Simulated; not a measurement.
A structure of CaF2-ML on HfS2 (HfS2 octahedral (1T); with S of the lower layer towards F of the upper; CaF2-ML a predicted or substrate-bound sheet, here free; layers strained to one cell) off equilibrium:

```
CELL_PARAMETERS angstrom
      3.61773     0.00000     0.00000
     -1.80887     3.13305     0.00000
      0.00000     0.00000    25.90000
ATOMIC_POSITIONS crystal
  S  0.66667 0.33333 0.34749
  Hf 0.00000 0.00000 0.40347
  S  0.33333 0.66667 0.45946
  F  0.00000 0.00000 0.57915
  Ca 0.33333 0.66667 0.61583
  F  0.66667 0.33333 0.65251
```

Method: PBE (plane waves to 420 eV, PAW). No spin–orbit coupling. Its k-point mesh 9×9×1, Fermi–Dirac width 0.01 eV. A dipole correction is on.

### Question
What forces act on the atoms (eV/Å, in the order given)?

### Answer
```tsv
atom	Fx	Fy	Fz
S1	0.000	0.000	-0.138
Hf2	0.000	0.000	0.004
S3	0.000	0.000	0.113
F4	0.000	0.000	0.012
Ca5	0.000	0.000	-0.002
F6	0.000	0.000	0.010
```
